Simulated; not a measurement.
Take KNbO3 in the cubic perovskite structure (space group Pm-3m, No. 221; a = 4.026 Å) as the base.

(Cell as relaxed with PBE.)

Levels (PAW): PBE (420 eV, no spin-orbit coupling); PBEsol (420 eV, scalar-relativistic without spin-orbit coupling).

Each level relaxes its own structure.

```
base                      PBE    PBEsol
-------------------  --------  --------
volume per atom      13.06 Å³  12.67 Å³
lattice parameter a   4.026 Å   3.986 Å
band gap              1.53 eV   1.53 eV
```

One thing is altered: every lattice vector is stretched by 1.32 %, atoms relaxed at fixed cell.

```json
[
 {"quantity": "pressure", "PBE": "-6.32 GPa", "PBEsol": "___"},
 {"quantity": "smallest direct gap", "PBE": "2.11 eV", "PBEsol": "___"},
 {"quantity": "gap character", "PBE": "indirect, R → Γ", "PBEsol": "___"},
 {"quantity": "shift of the gap caused by the change", "PBE": "-0.08 eV", "PBEsol": "___"},
 {"quantity": "energy relative to the base (free energy F)", "PBE": "+11 meV/atom", "PBEsol": "___"}
]
```

Problem. What does PBEsol give?

Solution. 
- pressure, PBEsol: -6.86 GPa
- smallest direct gap, PBEsol: 2.11 eV
- gap character, PBEsol: indirect, R → Γ
- shift of the gap caused by the change, PBEsol: -0.07 eV
- energy relative to the base (free energy F), PBEsol: +11 meV/atom

PBE's pressure lies 0.54 GPa above PBEsol's; the two agree on the smallest direct gap, gap character and energy relative to the base. Neither level is exact; PBEsol is the comparison here, not a measurement.

The cells carry an imposed strain or load. Stability against distortions was not tested. Many cubic perovskites are stable only at high temperature; tilts and polar distortions were not tested. This is not the structure that KNbO3 has at room temperature and ambient pressure.
